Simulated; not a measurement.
**How far to go with the plane-wave cutoff: Ni3Si (P4mm, 4 atoms in the cell)**

```xyz
4
Lattice="3.5276 0.0000 0.0000 0.0000 3.5276 0.0000 0.0000 0.0000 3.5276" Properties=species:S:1:pos:R:3 pbc="T T T"
Si     0.0000     0.0000     0.0500
Ni     0.0000     1.7638     1.7638
Ni     1.7638     0.0000     1.7638
Ni     1.7638     1.7638     0.0000
```

Level of theory: PBE (plane waves, PAW).

Base settings: basis.ecutwfc = 420 eV; kpoints.mp_grid.grid = 9 9 9; hamiltonian.xc = pbe; hamiltonian.pseudopotentials = {kind: paw} (the program's default PAW files); scf.occupations.method = gaussian; scf.occupations.width = 0.1 eV.

The second cell is the first with its lattice scaled by 0.98.

The mesh stays at the base's, so the ladder's end is converged at best in this setting alone.

The first pressure column holds the program's estimate of the finite-basis (Pulay) stress, which hides part of the cutoff error; the other is without it.

Only quantities that move along the ladder and can be compared are tabulated.

The count of work is k-points × plane waves × bands × iterations; it is no time. 

The starting cell has typed, rounded lattice constants, without a prior relaxation at this level. Its lattice was rescaled by up to half a per cent. One atom was moved a little off its site on purpose. Spin polarisation is off. In the base run, with a pressure of about -4 GPa the cell is away from its equilibrium volume at this level.

| basis.ecutwfc | free energy less the last step's (meV/atom) | energy of the compressed cell less the first (meV/atom) | pressure (GPa) | pressure without the Pulay estimate (GPa) | largest difference of a force vector from the last step's (eV/Å) | count of work / last |
|---|---|---|---|---|---|---|
| 145 eV | 80296.67 | 1057.91 | 148.68 | -4109.06 | 0.649 | 0.084 |
| 170 eV | 32272.05 | 149.26 | -55.14 | -1918.01 | 0.340 | 0.11 |
| 190 eV | 15903.34 | 9.12 | -18.58 | -1047.34 | 0.035 | 0.10 |
| 210 eV | 8007.51 | -90.38 | -26.18 | -583.54 | 0.100 | 0.11 |
| 230 eV | 3970.93 | 19.65 | -6.07 | -322.11 | 0.108 | 0.13 |
| 250 eV | 1907.67 | 48.46 | 3.08 | -174.84 | 0.059 | 0.14 |
| 295 eV | 280.07 | 28.07 | 0.45 | -38.30 | 0.008 | 0.17 |
| 335 eV | 35.25 | 12.62 | -3.29 | -9.74 | 0.007 | 0.19 |
| 380 eV | 3.44 | 11.81 | -3.57 | -3.96 | 0.001 | 0.20 |
| 420 eV | 2.12 | 11.71 | -3.58 | -3.63 | 0.000 | 0.23 |
| 460 eV | 1.45 | 11.68 | -3.59 | -3.67 | 0.000 | 0.32 |
| 505 eV | 0.79 | 11.65 | -3.59 | -3.64 | 0.000 | 0.36 |
| 565 eV | 0.53 | 11.63 | -3.60 | -3.61 | 0.000 | 0.43 |
| 630 eV | 0.35 | 11.61 | -3.61 | -3.62 | 0.000 | 0.49 |
| 735 eV | 0.12 | 11.59 | -3.61 | -3.62 | 0.000 | 0.52 |
| 840 eV | 0.07 | 11.58 | -3.61 | -3.61 | 0.000 | 0.77 |
| 1010 eV | 0.00 | 11.58 | -3.61 | -3.61 | 0.000 | 1.0 |

Coarsest basis.ecutwfc that holds the pressure without the Pulay estimate within 0.5 GPa of the last step, with all finer ones: 380 eV, at 0.20 of the last step's count of work; the step before is off by 6.1 GPa.

Coarsest basis.ecutwfc that holds the pressure within 1 GPa of the last step, with all finer ones: 335 eV, at 0.19 of the last step's count of work; the step before is off by 4.1 GPa.

Coarsest basis.ecutwfc that holds the free energy within 1 meV/atom of the last step, with all finer ones: 505 eV, at 0.36 of the last step's count of work; the step before is off by 1.5 meV/atom.

The energy difference between the two cells stays within 1 meV/atom of the last step's from 380 eV on, the total only from 505 eV on: much of the error is common to both cells and cancels.

At the lowest cutoff the pressure without the Pulay estimate lies 4110 GPa under the last step's, the usual sign of Pulay stress in an incomplete plane-wave basis.

Keys are those of the program.
